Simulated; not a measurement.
This concerns the energy of configuration A over configuration B. The value is E(A) − E(B).

Cell A: a supercell of 64 sites of Ru (hcp, P6₃/mmc) with C off the lattice sites (4 Ru at 1.85–1.88 Å); spin state with PBE: run without spin, k-point mesh 4×4×4.
```xyz
65
Lattice="10.8872 0.0000 0.0000 -5.4436 9.4286 0.0000 0.0000 0.0000 8.5877" Properties=species:S:1:pos:R:3 pbc="T T T"
Ru     0.0025    -0.0015     0.0039
Ru    -0.0068     1.5644     2.1485
Ru     0.0007    -0.0004     4.2893
Ru     0.0006     1.5499     6.4374
Ru    -1.3667     2.3538     0.0071
Ru    -1.3704     3.9262     2.1485
Ru    -1.3581     2.3588     4.3005
Ru    -1.3792     3.9399     6.4374
Ru    -2.7218     4.7172     0.0039
Ru    -2.7218     6.2894     2.1511
Ru    -2.7218     4.7151     4.2893
Ru    -2.7218     6.2833     6.4400
Ru    -4.0808     7.0725     0.0046
Ru    -4.0795     8.6410     2.1511
Ru    -4.0816     7.0721     4.2968
Ru    -4.0848     8.6441     6.4400
Ru     2.7218    -0.0022     0.0046
Ru     2.7218     1.5587     2.1581
Ru     2.7218    -0.0013     4.2968
Ru     2.7218     1.5589     6.4363
Ru     1.3627     2.3148     0.0204
Ru     1.3107     3.8996     2.0915
Ru     1.3505     2.3443     4.2739
Ru     1.2102     3.8416     6.5570
Ru    -0.0358     4.7370     0.0204
Ru    -0.0111     6.2921     2.1581
Ru    -0.0163     4.7117     4.2739
Ru    -0.0108     6.2920     6.4363
Ru    -1.3628     7.0725     0.0046
Ru    -1.3641     8.6410     2.1511
Ru    -1.3620     7.0721     4.2968
Ru    -1.3588     8.6441     6.4400
Ru     5.4411    -0.0015     0.0039
Ru     5.4504     1.5644     2.1485
Ru     5.4429    -0.0004     4.2893
Ru     5.4430     1.5499     6.4374
Ru     4.0809     2.3148     0.0204
Ru     4.1329     3.8996     2.0915
Ru     4.0931     2.3443     4.2739
Ru     4.2334     3.8416     6.5570
Ru     2.7218     4.7143     0.0210
Ru     2.7218     6.3437     2.0915
Ru     2.7218     4.7143     4.0004
Ru     2.7218     6.4598     6.5570
Ru     1.3233     7.0911     0.0204
Ru     1.3582     8.6523     2.1485
Ru     1.3550     7.0869     4.2739
Ru     1.3419     8.6531     6.4374
Ru     8.1654     0.0067     0.0071
Ru     8.1654     1.5714     2.1582
Ru     8.1654    -0.0033     4.3005
Ru     8.1654     1.5714     6.4443
Ru     6.8103     2.3538     0.0071
Ru     6.8140     3.9262     2.1485
Ru     6.8017     2.3588     4.3005
Ru     6.8228     3.9399     6.4374
Ru     5.4794     4.7370     0.0204
Ru     5.4547     6.2921     2.1581
Ru     5.4599     4.7117     4.2739
Ru     5.4544     6.2920     6.4363
Ru     4.1203     7.0911     0.0204
Ru     4.0854     8.6523     2.1485
Ru     4.0886     7.0869     4.2739
Ru     4.1017     8.6531     6.4374
C      2.7218     4.7143     5.8502
```

Cell B: a supercell of 64 sites of Ru (hcp, P6₃/mmc) with C off the lattice sites (6 Ru at 2.01 Å); spin state with PBE: run without spin, k-point mesh 4×4×4.
```yaml
crystal:
  lattice:
    - [10.88718, 0.00000, 0.00000]
    - [-5.44359, 9.42858, 0.00000]
    - [0.00000, 0.00000, 8.58774]
  atoms:
    - { symbol: Ru, position: [0.99929, 0.99921, 0.99984] }
    - { symbol: Ru, position: [0.07950, 0.16475, 0.24801] }
    - { symbol: Ru, position: [0.00042, 0.00080, 0.50010] }
    - { symbol: Ru, position: [0.08119, 0.16560, 0.75335] }
    - { symbol: Ru, position: [0.99929, 0.25008, 0.99984] }
    - { symbol: Ru, position: [0.08414, 0.41705, 0.24990] }
    - { symbol: Ru, position: [0.00042, 0.24962, 0.50010] }
    - { symbol: Ru, position: [0.08254, 0.41659, 0.75016] }
    - { symbol: Ru, position: [0.99990, 0.49980, 0.99994] }
    - { symbol: Ru, position: [0.08333, 0.66667, 0.24970] }
    - { symbol: Ru, position: [0.99988, 0.49976, 0.49977] }
    - { symbol: Ru, position: [0.08333, 0.66667, 0.74981] }
    - { symbol: Ru, position: [0.99990, 0.75010, 0.99994] }
    - { symbol: Ru, position: [0.08414, 0.91709, 0.24990] }
    - { symbol: Ru, position: [0.99988, 0.75012, 0.49977] }
    - { symbol: Ru, position: [0.08254, 0.91595, 0.75016] }
    - { symbol: Ru, position: [0.24893, 0.99786, 0.99665] }
    - { symbol: Ru, position: [0.32818, 0.15635, 0.24522] }
    - { symbol: Ru, position: [0.24808, 0.99617, 0.50199] }
    - { symbol: Ru, position: [0.33282, 0.16563, 0.75194] }
    - { symbol: Ru, position: [0.24896, 0.24948, 0.99806] }
    - { symbol: Ru, position: [0.32818, 0.42182, 0.24522] }
    - { symbol: Ru, position: [0.23968, 0.24484, 0.50478] }
    - { symbol: Ru, position: [0.33282, 0.41718, 0.75194] }
    - { symbol: Ru, position: [0.24893, 0.50107, 0.99665] }
    - { symbol: Ru, position: [0.33295, 0.66586, 0.24990] }
    - { symbol: Ru, position: [0.24808, 0.50192, 0.50199] }
    - { symbol: Ru, position: [0.33341, 0.66746, 0.75016] }
    - { symbol: Ru, position: [0.25020, 0.75010, 0.99994] }
    - { symbol: Ru, position: [0.33295, 0.91709, 0.24990] }
    - { symbol: Ru, position: [0.25024, 0.75012, 0.49977] }
    - { symbol: Ru, position: [0.33341, 0.91595, 0.75016] }
    - { symbol: Ru, position: [0.49992, 0.99921, 0.99984] }
    - { symbol: Ru, position: [0.58525, 0.16475, 0.24801] }
    - { symbol: Ru, position: [0.50038, 0.00080, 0.50010] }
    - { symbol: Ru, position: [0.58440, 0.16560, 0.75335] }
    - { symbol: Ru, position: [0.50052, 0.24948, 0.99806] }
    - { symbol: Ru, position: [0.59365, 0.42182, 0.24522] }
    - { symbol: Ru, position: [0.50516, 0.24484, 0.50478] }
    - { symbol: Ru, position: [0.58437, 0.41718, 0.75194] }
    - { symbol: Ru, position: [0.50052, 0.50104, 0.99806] }
    - { symbol: Ru, position: [0.58525, 0.67050, 0.24801] }
    - { symbol: Ru, position: [0.50516, 0.51032, 0.50478] }
    - { symbol: Ru, position: [0.58440, 0.66881, 0.75335] }
    - { symbol: Ru, position: [0.49992, 0.75071, 0.99984] }
    - { symbol: Ru, position: [0.58309, 0.91655, 0.25023] }
    - { symbol: Ru, position: [0.50038, 0.74958, 0.50010] }
    - { symbol: Ru, position: [0.58314, 0.91657, 0.75006] }
    - { symbol: Ru, position: [0.75000, 0.00000, 0.00019] }
    - { symbol: Ru, position: [0.83345, 0.16691, 0.25023] }
    - { symbol: Ru, position: [0.75000, 0.00000, 0.50030] }
    - { symbol: Ru, position: [0.83343, 0.16686, 0.75006] }
    - { symbol: Ru, position: [0.75079, 0.25008, 0.99984] }
    - { symbol: Ru, position: [0.83291, 0.41705, 0.24990] }
    - { symbol: Ru, position: [0.74920, 0.24962, 0.50010] }
    - { symbol: Ru, position: [0.83405, 0.41659, 0.75016] }
    - { symbol: Ru, position: [0.75214, 0.50107, 0.99665] }
    - { symbol: Ru, position: [0.83291, 0.66586, 0.24990] }
    - { symbol: Ru, position: [0.75383, 0.50192, 0.50199] }
    - { symbol: Ru, position: [0.83405, 0.66746, 0.75016] }
    - { symbol: Ru, position: [0.75079, 0.75071, 0.99984] }
    - { symbol: Ru, position: [0.83345, 0.91655, 0.25023] }
    - { symbol: Ru, position: [0.74920, 0.74958, 0.50010] }
    - { symbol: Ru, position: [0.83343, 0.91657, 0.75006] }
    - { symbol: C, position: [0.41667, 0.33333, 0.37500] }
```

Computed with an electronic-structure code (plane waves, PAW), its PAW set soft_1, cutoff 420 eV. The structures are at rest with PBE, within the held lattices. Neutral cells; Fermi-Dirac smearing of at most 0.10 eV in the solids, energies taken to zero width. Larger cells are relaxed from a start prepared with the learned potential CHGNet, on a coarser mesh till forces fall under 0.03 eV/Å, which some starts already meet. A dispersion term (D3(BJ), or D4 for r2SCAN) was computed beside these levels and is taken off wherever the name lacks it. Static lattices, no vibrational contributions. Cells are local rest points, mostly with their start's symmetry. Values are for these cell sizes. Cell A has symmetry P3m1 within 0.02 Å and got no random move, so less symmetric positions, which may lie lower, weren't tried. Cell B has symmetry P-3m1 within 0.02 Å and got no random move, so less symmetric positions, which may lie lower, weren't tried.

Q: What value does PBE give?

A: 1.18 eV for A less B, so B lies lower.

The program is an electronic-structure code.
